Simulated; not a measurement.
Starting structure for H2O on the 1x1 (0001) surface of hcp Ti, one in a 2x2 cell, started at the site 'top Ti'.

```xyz
19
Lattice="5.8773 0.0000 0.0000 -2.9386 5.0899 0.0000 0.0000 0.0000 26.0000" Properties=species:S:1:pos:R:3 pbc="T T T"
Ti     1.4693     0.8483     9.6168
Ti     0.0000     3.3932     9.6168
Ti     4.4080     0.8483     9.6168
Ti     2.9386     3.3932     9.6168
Ti     0.0000     1.6966    11.7793
Ti    -1.4693     4.2416    11.7793
Ti     2.9386     1.6966    11.7793
Ti     1.4693     4.2416    11.7793
Ti     1.4693     0.8483    14.2207
Ti     0.0000     3.3932    14.2207
Ti     4.4080     0.8483    14.2207
Ti     2.9386     3.3932    14.2207
Ti     0.0000     1.6966    16.3832
Ti    -1.4693     4.2416    16.3832
Ti     2.9386     1.6966    16.3832
Ti     1.4693     4.2416    16.3832
O      0.0000     1.6966    19.2032
H      0.6000     2.4666    19.3532
H      0.6000     0.9266    19.3532
```

Computed with PBE (plane waves to 420 eV, PAW).

Set-up: 19 atoms, 6.8 Å thick at the start under the adsorbate (thin: gaps and levels are the slab's own); mesh 6x6x1; 0.1 eV smearing; dipole correction on; 8 atoms held, the rest relaxed; no symmetry held; no spin, no spin-orbit, no U, no dispersion correction. Held atoms (counted from 1): 1, 2, 3, 4, 5, 6, 7, 8.

Question: Which atoms move most when this structure relaxes, how far, and what energy is gained?

Answer: the energy falls by 0.38 eV. At the end it is bonded to Ti. In PBE it is, or lies within 0.03 eV of, the lowest of the starts that converged. Moves over a fifth of the largest (Å, atoms counted from 1):

| atom | Δx | Δy | Δz |
|---|---|---|---|
| H19 | 0.28 | 0.03 | -0.33 |
| Ti13 | -0.02 | 0.00 | 0.40 |
| O17 | 0.21 | -0.02 | -0.26 |
| H18 | 0.12 | 0.05 | -0.28 |
| Ti12 | -0.01 | 0.00 | -0.10 |

Path of the relaxation:

```json
[
 {"step": "1", "E − E_final (eV)": "0.379", "largest force component (eV/Å)": "0.809"},
 {"step": "2", "E − E_final (eV)": "0.170", "largest force component (eV/Å)": "0.706"},
 {"step": "4", "E − E_final (eV)": "0.036", "largest force component (eV/Å)": "0.360"},
 {"step": "5", "E − E_final (eV)": "0.004", "largest force component (eV/Å)": "0.048"},
 {"step": "6", "E − E_final (eV)": "0.004", "largest force component (eV/Å)": "0.048"},
 {"step": "7", "E − E_final (eV)": "0.002", "largest force component (eV/Å)": "0.038"},
 {"step": "9", "E − E_final (eV)": "0.000", "largest force component (eV/Å)": "0.019"},
 {"step": "10", "E − E_final (eV)": "0.000", "largest force component (eV/Å)": "0.019"}
]
```
